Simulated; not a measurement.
```yaml
crystal:
  lattice:
    - [10.36461, 0.00000, -0.86213]
    - [0.00000, 4.74733, 0.00000]
    - [0.47820, 0.00000, 5.75146]
  atoms:
    - { symbol: Ti, position: [0.12856, 0.50462, 0.67942] }
    - { symbol: Sn, position: [0.62098, 0.50232, 0.66714] }
    - { symbol: Sn, position: [0.37223, 0.50160, 0.32795] }
    - { symbol: Sn, position: [0.87809, 0.49823, 0.33848] }
    - { symbol: Ti, position: [0.37144, 0.00462, 0.82058] }
    - { symbol: Sn, position: [0.87902, 0.00232, 0.83286] }
    - { symbol: Sn, position: [0.12777, 0.00160, 0.17205] }
    - { symbol: Sn, position: [0.62191, 0.99823, 0.16152] }
    - { symbol: O, position: [0.04727, 0.24013, 0.88425] }
    - { symbol: O, position: [0.52875, 0.22024, 0.88405] }
    - { symbol: O, position: [0.45671, 0.77065, 0.09796] }
    - { symbol: O, position: [0.96240, 0.77387, 0.10935] }
    - { symbol: O, position: [0.45273, 0.74013, 0.61575] }
    - { symbol: O, position: [0.97125, 0.72024, 0.61595] }
    - { symbol: O, position: [0.04329, 0.27065, 0.40204] }
    - { symbol: O, position: [0.53760, 0.27387, 0.39065] }
    - { symbol: O, position: [0.21276, 0.76643, 0.87802] }
    - { symbol: O, position: [0.71153, 0.76983, 0.89193] }
    - { symbol: O, position: [0.29289, 0.21782, 0.10350] }
    - { symbol: O, position: [0.78888, 0.23426, 0.10385] }
    - { symbol: O, position: [0.28724, 0.26643, 0.62198] }
    - { symbol: O, position: [0.78847, 0.26983, 0.60807] }
    - { symbol: O, position: [0.20711, 0.71782, 0.39650] }
    - { symbol: O, position: [0.71112, 0.73426, 0.39615] }
```

Values marked by level come from PBE (plane waves to 420 eV, PAW); HSE06 (plane waves to 420 eV, PAW). Geometries and values that name no level are of the first. Scalar-relativistic, without spin–orbit coupling; the runs are not spin-polarised. Its k-point mesh 2×4×4, Fermi–Dirac width 0.01 eV. HSE06 ran on meshes of its own (2×3×3); its edges and gaps are taken over the mesh and over extra points off it, mostly where PBE has its edges.

Q: Give the composition and order of this alloy cell, and its volume, bond lengths and gap.

A: A 24-atom cell of (Ti,Sn)O2 started in the monoclinic (baddeleyite) structure, site fractions Ti 0.250, Sn 0.750, short-range order +0.05 among the nearest mixed sites of the first mixed sublattice (0 is random, a negative value favours unlike neighbours), space group P2_1 at the end, its cell sheared by up to 10° against the end member's.
The volume per atom comes out as 11.87 Å³ and the O–Sn bonds (within 1.22 times the sum of covalent radii) is 2.093 Å on average, from 2.039 to 2.215 (36). The O–Ti bonds (within 1.22 times the sum of covalent radii) is 2.008 Å on average, from 1.904 to 2.141 (12), the check of the structure type is not passed: over a tenth of the atoms count other neighbours than the ideal type within 1.2 times their shortest bond (scaled by covalent radii), so no mixing enthalpy is given and the PBE gap over the mesh and listed points off it is 1.98 eV. The HSE06 gap (2×3×3 mesh) comes out as 3.58 eV.
